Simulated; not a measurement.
Cell and atoms of amorphous Si35O70 on silicon (001): Atoms 1 to 80 are the crystal's; the lateral cell is the crystal's, and c was relaxed.

```
CELL_PARAMETERS angstrom
     10.94000     0.00000     0.00000
      0.00000    10.94000     0.00000
      0.00000     0.00000    27.79303
ATOMIC_POSITIONS crystal
  Si 0.16242 0.37654 0.00255
  Si 0.52178 0.06820 0.99155
  Si 0.12768 0.87286 0.00716
  Si 0.39039 0.66883 0.01295
  Si 0.64052 0.37718 0.00015
  Si 0.86681 0.10143 0.00950
  Si 0.58760 0.87783 0.02096
  Si 0.84040 0.59413 0.99882
  Si 0.00040 0.99694 0.05793
  Si 0.25856 0.23500 0.06073
  Si 0.00471 0.50368 0.04810
  Si 0.24187 0.76025 0.06185
  Si 0.42231 0.07034 0.06466
  Si 0.74580 0.24753 0.05201
  Si 0.49223 0.49892 0.04778
  Si 0.74567 0.75024 0.05273
  Si 0.11000 0.13529 0.10748
  Si 0.36288 0.38947 0.10298
  Si 0.10461 0.63574 0.10385
  Si 0.34840 0.90029 0.10905
  Si 0.60484 0.14134 0.10332
  Si 0.86615 0.38707 0.09873
  Si 0.60950 0.63210 0.10081
  Si 0.86082 0.88079 0.10344
  Si 0.97974 0.26508 0.15192
  Si 0.22582 0.01509 0.16045
  Si 0.98078 0.76162 0.15426
  Si 0.23230 0.51189 0.15173
  Si 0.48860 0.27167 0.15386
  Si 0.72986 0.01088 0.15074
  Si 0.48310 0.76571 0.15056
  Si 0.73833 0.51357 0.15033
  Si 0.10383 0.38984 0.20121
  Si 0.36100 0.14431 0.20261
  Si 0.09673 0.88899 0.20528
  Si 0.35271 0.64310 0.20018
  Si 0.61057 0.39702 0.20201
  Si 0.85272 0.14102 0.20056
  Si 0.60600 0.88922 0.20140
  Si 0.85455 0.63967 0.20271
  Si 0.97166 0.01655 0.25279
  Si 0.22591 0.26261 0.24945
  Si 0.98251 0.51936 0.25169
  Si 0.22375 0.76328 0.25119
  Si 0.48460 0.01847 0.25176
  Si 0.73154 0.26959 0.25058
  Si 0.47900 0.51999 0.24992
  Si 0.72618 0.76522 0.25185
  Si 0.10361 0.13880 0.30072
  Si 0.34482 0.39485 0.29543
  Si 0.09844 0.64726 0.30457
  Si 0.34827 0.89326 0.29637
  Si 0.60728 0.14980 0.30167
  Si 0.85412 0.39758 0.29925
  Si 0.59721 0.64563 0.30160
  Si 0.84369 0.89500 0.30186
  Si 0.98258 0.27461 0.34647
  Si 0.22927 0.00970 0.35038
  Si 0.96605 0.77779 0.35425
  Si 0.23109 0.51755 0.34902
  Si 0.46544 0.27326 0.34512
  Si 0.72808 0.02317 0.35324
  Si 0.46586 0.77520 0.34824
  Si 0.72939 0.52380 0.34962
  Si 0.10943 0.39010 0.39706
  Si 0.37260 0.12269 0.39650
  Si 0.10203 0.89157 0.40535
  Si 0.34347 0.64805 0.40055
  Si 0.58023 0.41313 0.39188
  Si 0.87944 0.14363 0.39815
  Si 0.56502 0.92306 0.39578
  Si 0.83388 0.65707 0.40419
  Si 0.04747 0.07570 0.44838
  Si 0.21889 0.23500 0.44439
  Si 0.00063 0.54349 0.44436
  Si 0.15690 0.75437 0.52710
  Si 0.16468 0.70534 0.44597
  Si 0.73600 0.22533 0.45028
  Si 0.50370 0.56564 0.44699
  Si 0.65380 0.76874 0.44877
  Si 0.74097 0.40466 0.80669
  Si 0.31350 0.93254 0.58593
  Si 0.56799 0.76674 0.84377
  Si 0.21449 0.39921 0.71958
  Si 0.58775 0.16778 0.80726
  Si 0.02116 0.05033 0.72292
  Si 0.55086 0.27734 0.65497
  Si 0.70208 0.99909 0.51306
  Si 0.74147 0.06630 0.75106
  Si 0.66277 0.19327 0.91202
  Si 0.25987 0.91796 0.73233
  Si 0.38468 0.37334 0.52291
  Si 0.87982 0.20544 0.85365
  Si 0.77530 0.27038 0.70958
  Si 0.80378 0.54782 0.70242
  Si 0.06104 0.98127 0.62041
  Si 0.77935 0.95718 0.88484
  Si 0.30894 0.53356 0.92723
  Si 0.96741 0.10145 0.52643
  Si 0.88202 0.37243 0.52528
  Si 0.27736 0.04124 0.93249
  Si 0.38133 0.17299 0.73801
  Si 0.48224 0.53644 0.85992
  Si 0.00294 0.73982 0.57944
  Si 0.96415 0.75110 0.92355
  Si 0.11915 0.66468 0.87026
  Si 0.23609 0.54581 0.78720
  Si 0.01035 0.41176 0.69379
  Si 0.05276 0.21154 0.93294
  Si 0.41688 0.76437 0.66061
  Si 0.87300 0.51461 0.61880
  Si 0.48735 0.13327 0.56259
  Si 0.64498 0.78735 0.73152
  Si 0.30854 0.88108 0.84590
  Si 0.38252 0.48244 0.62895
  O  0.45167 0.85841 0.85557
  O  0.69598 0.85365 0.49742
  O  0.62253 0.30963 0.79459
  O  0.44650 0.14075 0.78891
  O  0.76758 0.32348 0.49319
  O  0.58596 0.75926 0.78389
  O  0.83553 0.03178 0.53587
  O  0.39324 0.62946 0.63646
  O  0.71235 0.04985 0.92482
  O  0.35930 0.05841 0.56064
  O  0.27976 0.42760 0.97029
  O  0.94825 0.12849 0.95946
  O  0.89045 0.87483 0.90741
  O  0.42067 0.86171 0.61597
  O  0.26507 0.00052 0.87621
  O  0.89056 0.03075 0.75119
  O  0.82333 0.42571 0.57538
  O  0.92435 0.28822 0.69983
  O  0.59589 0.03559 0.55140
  O  0.28907 0.89340 0.78841
  O  0.00550 0.45283 0.63652
  O  0.22208 0.94554 0.97146
  O  0.60464 0.29582 0.94994
  O  0.05432 0.05312 0.56963
  O  0.54733 0.76547 0.68799
  O  0.22224 0.77059 0.86528
  O  0.32178 0.65760 0.96071
  O  0.26973 0.27436 0.74376
  O  0.73688 0.48907 0.98600
  O  0.11557 0.60311 0.81342
  O  0.68804 0.93254 0.72905
  O  0.57351 0.16340 0.86622
  O  0.17150 0.54928 0.90125
  O  0.13804 0.66393 0.57691
  O  0.26812 0.31559 0.49284
  O  0.95853 0.48086 0.49734
  O  0.69919 0.26920 0.65822
  O  0.75005 0.67954 0.72064
  O  0.51426 0.41802 0.64149
  O  0.31059 0.80226 0.70018
  O  0.67839 0.09348 0.46862
  O  0.84461 0.05795 0.84780
  O  0.26671 0.85137 0.54013
  O  0.50311 0.17703 0.61755
  O  0.04445 0.78631 0.97134
  O  0.28569 0.43592 0.67036
  O  0.42043 0.06071 0.94595
  O  0.20810 0.95941 0.62627
  O  0.36682 0.55244 0.81213
  O  0.05495 0.33975 0.96267
  O  0.45193 0.48638 0.49479
  O  0.48683 0.23594 0.70528
  O  0.49518 0.77298 0.99994
  O  0.62404 0.29143 0.42313
  O  0.73866 0.42099 0.72827
  O  0.99194 0.84882 0.61999
  O  0.19312 0.16354 0.93673
  O  0.00191 0.06105 0.66390
  O  0.01738 0.22191 0.87574
  O  0.89061 0.64883 0.59353
  O  0.96583 0.25119 0.53481
  O  0.34245 0.43251 0.57548
  O  0.11068 0.92813 0.72891
  O  0.94679 0.52953 0.72260
  O  0.78498 0.26575 0.89311
  O  0.85655 0.28516 0.80486
  O  0.47994 0.25726 0.52975
  O  0.87048 0.64611 0.94382
  O  0.32483 0.04726 0.71568
  O  0.68607 0.85939 0.86028
```

Computed with PBE, scalar-relativistic without spin-orbit coupling (plane waves to 420 eV, PAW).

The film was packed at random, melted and quenched on the CHGNet potential while the crystal's atoms were held, annealed with the faces free, and all was then relaxed with DFT. O atoms were pushed apart under 1.9 Å during the dynamics, to hinder bonds among them. The hot cell started wider than the set density and was brought back towards it in steps. It is the lowest in DFT energy of 8 quenches. It is a model cell: composition and starting density were chosen by hand. No dispersion term was used.

Cut-offs for bonds: Si-Si 2.60 Å, Si-O 1.96 Å, O-O 1.58 Å. Two cations that share two anions don't count as bonded, nor two that share one unless they lie closer than Si-Si 2.38 Å.

Q: Which bonds join crystal and film, and how many per nm² of interface (two interfaces a cell)?

A: Si-O: 23 (9.6 per nm²), Si-Si: 2 (0.8 per nm²).

Q: Give the coordination and bond lengths of the film's atoms.

A: 
```yaml
Mean coordination of Si by anions: 3.34 (1 with 1, 4 with 2, 12 with 3, 18 with 4); 14 close contacts or bonds to cations besides
Mean coordination of O: 2.00 (70 with 2)
Mean Si-O bond: 1.648 Å (spread 0.035 Å)
Mean Si-Si bond: 2.447 Å (spread 0.091 Å)
Bond angle at Si: mean 109.2°, spread 8.7°
Bond angle at O: mean 140.1°, spread 15.3°
```

Q: How many Si atoms have 0, 1, 2, 3 and 4 or more oxygen neighbours?

A: 0: 65, 1: 9, 2: 10, 3: 13, 4: 18.
